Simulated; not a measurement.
We look at the energy of Ga6Ir6O18 over two other mixed compositions, one richer in Ga and one richer in Ir (not the end members Ga2O3 and Ir2O3). All three cells are hypothetical orderings of Ga and Ir on the metal sites of one corundum-type structure. Reaction: 1/6 Ga5IrO9 (P-3) + 1/6 GaIr5O9 (P3) → GaIrO3 (P3). Negative: the products are lower in energy. The value is per atom of the right-hand side.

GaIrO3 (P3), 30 atoms in the cell; this is a cell whose start was taken from, or built on, an entry of a structure database, and that this text hasn't matched to a measured one; spin state with PBE: run without spin, k-point mesh 8×8×3 on the run's own vectors.
```yaml
crystal:
  lattice:
    - [5.17402, 0.00000, 0.00000]
    - [-2.58701, 4.48083, 0.00000]
    - [0.00000, 0.00000, 13.89616]
  atoms:
    - { symbol: Ga, position: [0.00000, 0.00000, 0.19021] }
    - { symbol: Ir, position: [0.33333, 0.66667, 0.14892] }
    - { symbol: Ir, position: [0.66667, 0.33333, 0.32436] }
    - { symbol: Ir, position: [0.66667, 0.33333, 0.00993] }
    - { symbol: Ga, position: [0.66667, 0.33333, 0.53005] }
    - { symbol: Ga, position: [0.00000, 0.00000, 0.48062] }
    - { symbol: Ga, position: [0.33333, 0.66667, 0.63986] }
    - { symbol: Ir, position: [0.33333, 0.66667, 0.35123] }
    - { symbol: Ir, position: [0.33333, 0.66667, 0.84396] }
    - { symbol: Ga, position: [0.66667, 0.33333, 0.80664] }
    - { symbol: Ir, position: [0.00000, 0.00000, 0.98553] }
    - { symbol: Ga, position: [0.00000, 0.00000, 0.68887] }
    - { symbol: O, position: [0.99324, 0.69893, 0.08462] }
    - { symbol: O, position: [0.32990, 0.96838, 0.25156] }
    - { symbol: O, position: [0.30107, 0.29431, 0.08462] }
    - { symbol: O, position: [0.03162, 0.36152, 0.25156] }
    - { symbol: O, position: [0.70569, 0.00676, 0.08462] }
    - { symbol: O, position: [0.63848, 0.67010, 0.25156] }
    - { symbol: O, position: [0.66973, 0.03413, 0.42378] }
    - { symbol: O, position: [0.00182, 0.30276, 0.58455] }
    - { symbol: O, position: [0.96587, 0.63560, 0.42378] }
    - { symbol: O, position: [0.69724, 0.69906, 0.58455] }
    - { symbol: O, position: [0.36440, 0.33027, 0.42378] }
    - { symbol: O, position: [0.30094, 0.99818, 0.58455] }
    - { symbol: O, position: [0.33512, 0.35863, 0.74484] }
    - { symbol: O, position: [0.67023, 0.63502, 0.91058] }
    - { symbol: O, position: [0.64137, 0.97648, 0.74484] }
    - { symbol: O, position: [0.36498, 0.03521, 0.91058] }
    - { symbol: O, position: [0.02352, 0.66488, 0.74484] }
    - { symbol: O, position: [0.96479, 0.32977, 0.91058] }
```

Ga5IrO9 (P-3), 30 atoms in the cell; this is a cell whose start was taken from, or built on, an entry of a structure database, and that this text hasn't matched to a measured one; spin state with PBE: run without spin, k-point mesh 8×8×3 on the run's own vectors.
```
Ga5IrO9
1.0
    5.10491     0.00000     0.00000
   -2.55245     4.42098     0.00000
    0.00000     0.00000    13.69960
Ga Ir O
10 2 18
Direct
  0.00000   0.00000   0.86014
  0.33333   0.66667   0.81156
  0.66667   0.33333   0.97693
  0.66667   0.33333   0.68312
  0.66667   0.33333   0.18844
  0.00000   0.00000   0.13986
  0.33333   0.66667   0.31688
  0.33333   0.66667   0.02307
  0.33333   0.66667   0.52409
  0.66667   0.33333   0.47591
  0.00000   0.00000   0.65567
  0.00000   0.00000   0.34433
  0.99443   0.68665   0.75369
  0.33311   0.96901   0.91781
  0.31335   0.30778   0.75369
  0.03099   0.36410   0.91781
  0.69222   0.00557   0.75369
  0.63590   0.66689   0.91781
  0.66689   0.03099   0.08219
  0.00557   0.31335   0.24631
  0.96901   0.63590   0.08219
  0.68665   0.69222   0.24631
  0.36410   0.33311   0.08219
  0.30778   0.99443   0.24631
  0.33897   0.36972   0.41681
  0.66103   0.63028   0.58319
  0.63028   0.96925   0.41681
  0.36972   0.03075   0.58319
  0.03075   0.66103   0.41681
  0.96925   0.33897   0.58319
```

GaIr5O9 (P3), 30 atoms in the cell; this is a cell whose start was taken from, or built on, an entry of a structure database, and that this text hasn't matched to a measured one; spin state with PBE: run without spin, k-point mesh 8×8×3 on the run's own vectors.
```yaml
crystal:
  lattice:
    - [5.24129, 0.00000, 0.00000]
    - [-2.62064, 4.53909, 0.00000]
    - [0.00000, 0.00000, 13.98215]
  atoms:
    - { symbol: Ga, position: [0.00000, 0.00000, 0.19141] }
    - { symbol: Ir, position: [0.33333, 0.66667, 0.15146] }
    - { symbol: Ir, position: [0.66667, 0.33333, 0.31380] }
    - { symbol: Ir, position: [0.66667, 0.33333, 0.01799] }
    - { symbol: Ir, position: [0.66667, 0.33333, 0.51380] }
    - { symbol: Ir, position: [0.00000, 0.00000, 0.48093] }
    - { symbol: Ir, position: [0.33333, 0.66667, 0.64827] }
    - { symbol: Ga, position: [0.33333, 0.66667, 0.35150] }
    - { symbol: Ir, position: [0.33333, 0.66667, 0.85124] }
    - { symbol: Ir, position: [0.66667, 0.33333, 0.81688] }
    - { symbol: Ir, position: [0.00000, 0.00000, 0.98818] }
    - { symbol: Ir, position: [0.00000, 0.00000, 0.68285] }
    - { symbol: O, position: [0.99662, 0.70082, 0.08703] }
    - { symbol: O, position: [0.32389, 0.96275, 0.24967] }
    - { symbol: O, position: [0.29918, 0.29580, 0.08703] }
    - { symbol: O, position: [0.03725, 0.36114, 0.24967] }
    - { symbol: O, position: [0.70420, 0.00338, 0.08703] }
    - { symbol: O, position: [0.63886, 0.67611, 0.24967] }
    - { symbol: O, position: [0.65728, 0.02647, 0.41197] }
    - { symbol: O, position: [0.99657, 0.29713, 0.58076] }
    - { symbol: O, position: [0.97353, 0.63082, 0.41197] }
    - { symbol: O, position: [0.70287, 0.69944, 0.58076] }
    - { symbol: O, position: [0.36918, 0.34272, 0.41197] }
    - { symbol: O, position: [0.30056, 0.00343, 0.58076] }
    - { symbol: O, position: [0.33266, 0.36844, 0.74949] }
    - { symbol: O, position: [0.66739, 0.63274, 0.91830] }
    - { symbol: O, position: [0.63156, 0.96423, 0.74949] }
    - { symbol: O, position: [0.36726, 0.03465, 0.91830] }
    - { symbol: O, position: [0.03577, 0.66734, 0.74949] }
    - { symbol: O, position: [0.96535, 0.33261, 0.91830] }
```

Computed with an electronic-structure code (plane waves, PAW), the program's default PAW set, cutoff 420 eV. The structures are at rest with PBE; other levels are single points on them. HSE06 runs on coarser k-point meshes, mended by the PBE difference between the two meshes. Neutral cells; Fermi-Dirac smearing of at most 0.05 eV in the solids, energies taken to zero width. The lattices are those relaxed with PBE, so at other levels the solids can be strained, which adds to the spread. Larger cells are relaxed from a start prepared with the learned potential CHGNet, on a coarser mesh till forces fall under 0.03 eV/Å, which some starts already meet. A dispersion term (D3(BJ), or D4 for r2SCAN) was computed beside these levels and is taken off wherever the name lacks it. The PAW files were made for PBE and serve at the other functionals too. Space groups of crystals are read within 0.01 Å. Nuclei at rest; no vibrational terms. The structures are the rest points that the relaxations reached, not proven lowest. The runs are scalar-relativistic, without spin-orbit coupling. The d electrons get no Hubbard U.

### Question
What value does HSE06 give?

### Answer
9 meV/atom, for 1/6 Ga5IrO9 (P-3) + 1/6 GaIr5O9 (P3) → GaIrO3 (P3).

### Question
How does the value move with the functional?

### Answer
```tsv
Method	value (meV/atom)	less HSE06
PBE	10	1
```

The levels shown span only 1 meV/atom, too little to tell them apart.

The program is an electronic-structure code.
